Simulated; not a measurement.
Band offset of BP/GaN (110) on SiC by the potential line-up, from a (110) superlattice of 7 layers of BP and 7 of GaN (both in the zinc blende type), in-plane lattice that of SiC; the cell holds B7P7Ga7N7 (GaN held in this type, which need not be the stable form). Offsets are the edge of GaN less that of BP.

Levels used, each named beside its values: PBE (plane waves to 420 eV, PAW); HSE06 (plane waves to 420 eV, PAW). Geometries and values that name no level are of the first. Scalar-relativistic, without spin–orbit coupling; PBE gaps are too small against experiment. Its k-point mesh 8×6×1, Fermi–Dirac width 0.01 eV. HSE06 ran on meshes of its own (6×5×6); its edges and gaps are taken over the mesh and over extra points off it, mostly where PBE has its edges.

```json
[
 {"quantity (eV)": "valence edge over the bulk's mean potential (HSE06)", "BP": "7.831", "GaN": "3.946"},
 {"quantity (eV)": "conduction edge over the same (HSE06)", "BP": "9.002", "GaN": "6.844"}
]
```

In the superlattice the mean electrostatic potential energy in GaN lies +1.713 eV against that in BP (PBE).

Problem. Work out the offsets and the type of alignment.

Solution. Valence: 3.946 − (7.831) + (+1.713) = -2.17 eV. Conduction: 6.844 − (9.002) + (+1.713) = -0.45 eV. The junction is type II (staggered).
